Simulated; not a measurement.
Consider this model of amorphous Si24O47H2.

```
CELL_PARAMETERS angstrom
      9.99804    -0.25622     0.06710
     -0.25622    10.20978     0.01005
      0.06710     0.01005    10.63887
ATOMIC_POSITIONS crystal
  Si 0.25376 0.63532 0.14837
  Si 0.00896 0.33945 0.98292
  Si 0.92652 0.13858 0.80001
  Si 0.25364 0.43351 0.83217
  Si 0.80595 0.36600 0.65014
  Si 0.12065 0.50520 0.60077
  Si 0.23656 0.39004 0.35201
  Si 0.76681 0.80239 0.96842
  Si 0.47383 0.24780 0.44535
  Si 0.96281 0.59998 0.01938
  Si 0.86045 0.42141 0.20069
  Si 0.16755 0.92693 0.21140
  Si 0.86724 0.99174 0.15250
  Si 0.45400 0.00434 0.10270
  Si 0.44134 0.94668 0.80593
  Si 0.51671 0.40467 0.69411
  Si 0.17698 0.00697 0.72224
  Si 0.71096 0.91071 0.71562
  Si 0.65888 0.20377 0.21565
  Si 0.24327 0.72345 0.75247
  Si 0.21322 0.10175 0.43969
  Si 0.64867 0.81030 0.21566
  Si 0.73534 0.73177 0.46640
  Si 0.86752 0.54630 0.45884
  O  0.71301 0.57191 0.51113
  O  0.71178 0.35323 0.17720
  O  0.67939 0.40884 0.73740
  O  0.94329 0.47113 0.92371
  O  0.79674 0.12350 0.20276
  O  0.32844 0.04786 0.76722
  O  0.25379 0.59448 0.84475
  O  0.60699 0.21313 0.36298
  O  0.02857 0.98405 0.14991
  O  0.90373 0.72528 0.95011
  O  0.66539 0.73769 0.07802
  O  0.88748 0.43726 0.35309
  O  0.16698 0.40055 0.70239
  O  0.47441 0.96077 0.95544
  O  0.62628 0.73638 0.35311
  O  0.39252 0.79696 0.76175
  O  0.39623 0.37052 0.38495
  O  0.90344 0.26090 0.70317
  O  0.29470 0.00495 0.13512
  O  0.80858 0.95395 0.01148
  O  0.72690 0.83976 0.57737
  O  0.46951 0.54111 0.63187
  O  0.53607 0.14742 0.12640
  O  0.93948 0.49254 0.59590
  O  0.14656 0.85090 0.76102
  O  0.37668 0.11509 0.44933
  O  0.15795 0.47381 0.46018
  O  0.07622 0.09046 0.80520
  O  0.16593 0.23955 0.37594
  O  0.16967 0.34805 0.94140
  O  0.15420 0.05786 0.57912
  O  0.52575 0.90637 0.20043
  O  0.79722 0.87952 0.24601
  O  0.83140 0.01888 0.74491
  O  0.16399 0.97988 0.35513
  O  0.98142 0.34104 0.13554
  O  0.57301 0.98751 0.71953
  O  0.89593 0.70307 0.42729
  O  0.17335 0.65456 0.62698
  O  0.86552 0.56862 0.14343
  O  0.11657 0.61415 0.05286
  O  0.40750 0.38312 0.81134
  O  0.22162 0.48001 0.23030
  O  0.17998 0.77138 0.22059
  O  0.51305 0.28588 0.59052
  O  0.91687 0.20999 0.93722
  O  0.70130 0.80189 0.82845
  H  0.76286 0.32845 0.52373
  H  0.51371 0.56193 0.55185
```

Methods: PBE, scalar-relativistic without spin-orbit coupling; r2SCAN, scalar-relativistic without spin-orbit coupling; HSE06, scalar-relativistic without spin-orbit coupling. Neutral PBE cell, which sets geometry, pressure and energy: sampling: a 2×2×2 Γ-centred mesh; Fermi-Dirac width 0.02 eV; no spin polarisation. The usual formal charges leave 4 electrons over, so the level spacing at the Fermi energy parts defect or band states and needn't be the band gap. Exact exchange is cut at the faces of this 10 Å cell, which leaves hybrid gaps a finite-size error.

A CHGNet melt-quench gave the starting glass, which DFT then relaxed. O atoms were pushed apart under 1.9 Å during the dynamics, to hinder bonds among them. The hot cell started wider than the set density and was brought back towards it in steps. It is the lowest in DFT energy of 2 quenches. It is a model cell: composition and starting density were chosen by hand, and all elements were melted together. No dispersion term was used. Its density started from a set value of 2.19 and ended at 2.19 g/cm³. The simulated quench (nominally 800 K/ps over its main leg) is rapid and tends to freeze in more defects than a deposited or slowly cooled glass has. Values belong to this one cell and scatter from quench to quench. The volume was held where the preparation left it and the shape relaxed. Cycles of charging lowered its energy after that relaxation.

Task: Give the pressure, the energy against reference phases and the spacing of the highest filled and lowest empty levels.

Result: 
The pressure on a 2×2×2 Γ-centred mesh is -0.17 GPa and the largest force and stress component on that mesh (the relaxation ran on the zone centre alone) is 0.21 eV/Å and 1.1 GPa. The energy relative to alpha cristobalite + H2 gas + silicon (lowest mix at this level among the phases computed, not always the ambient ones) is 0.177 eV/atom and the level spacing at the Fermi energy on a 2×2×2 Γ-centred mesh (PBE) is 1.52 eV. The level spacing at the Fermi energy at the zone centre (PBE) is 1.67 eV. The level spacing at the Fermi energy at the zone centre (r2SCAN) is 2.05 eV, the level spacing at the Fermi energy at the zone centre (HSE06) is 2.67 eV and the distance between the nearest levels spread over more than a fifth of the atoms or a third of the atoms of their main element (six at least) (PBE, zone centre) comes out as 5.27 eV.

Task: At PBE and the zone centre, how localised are the states just below and above the Fermi level (participation number: the atoms over which a state spreads)?

Result: The highest filled state is spread over 2.6 atoms' worth, largest on Si1, with weights by element (charge in smoothed Voronoi cells) Si 0.65, O 0.35, H 0.00. The lowest empty state is spread over 29.3 atoms' worth, largest on Si5, with weights by element (charge in smoothed Voronoi cells) O 0.56, Si 0.40, H 0.04.

At PBE the levels at the filled edge of the gap are localised (band-tail or defect states), and the nearest spread-out levels lie 5.3 eV apart at the zone centre.

Bonds are counted up to Si-Si 2.60 Å, Si-O 2.02 Å, Si-H 1.70 Å, O-O 1.58 Å, O-H 1.16 Å, H-H 0.90 Å. Two cations that share two anions don't count as bonded, nor two that share one unless they lie closer than Si-Si 2.38 Å.

Added carriers, by PBE, scalar-relativistic without spin-orbit coupling on the zone centre alone. Charged cells keep the cell fixed and stand in a uniform background, with no image correction, at a width of 0.01 eV; where the count is odd the moment is locked at 1 μB, unless the neutral cell bore moments. Each starts from the undistorted neutral geometry alone. PBE's self-interaction favours spread-out carriers, so it can miss traps that a hybrid finds.

Task: What happens at PBE when the cell takes an extra electron and the atoms relax?

Result: Relaxation lowers the charged cell by 1.85 eV. The largest moves are O51 0.99 Å, H73 0.97 Å, O48 0.97 Å, O27 0.91 Å. The highest filled level spreads over 2.7 atoms' worth, most on Si1 (weight 0.59). Si1 already bore the highest filled pair of the neutral cell, so this level needn't be the one that took the added electron. Bonds broken: Si5-O48. Made neutral again at that geometry, the cell lies +0.82 eV from the neutral start (a closed shell was imposed there, with levels 0.09 eV apart, so this is an upper bound).

Task: What happens at PBE when the cell takes a hole and the atoms relax?

Result: Relaxation lowers the charged cell by 1.03 eV. The largest moves are Si1 0.30 Å, O67 0.10 Å, H73 0.10 Å, O68 0.10 Å. The level that was emptied spreads over 3.6 atoms' worth, most on Si1 (weight 0.51): a localised (trapped) carrier, which neighbours of that atom can share. No bond crosses its cut-off with a change of over 0.15 Å. Made neutral again at that geometry, the cell lies +0.70 eV from the neutral start.

Task: What happens at PBE when the cell takes two holes and the atoms relax?

Result: Relaxation lowers the charged cell by 4.02 eV. The largest moves are Si1 0.82 Å, O68 0.27 Å, O67 0.22 Å, Si10 0.21 Å. The level that was emptied spreads over 5.6 atoms' worth, most on Si1 (weight 0.38): a localised (trapped) carrier, which neighbours of that atom can share. No bond crosses its cut-off with a change of over 0.15 Å. Made neutral again at that geometry, the cell lies +2.56 eV from the neutral start.

Ahead of the cycles of charging, a PBE run started with 1 μB on atoms that lack a bond or may hold spare charge lost its moments; other starts weren't tried.
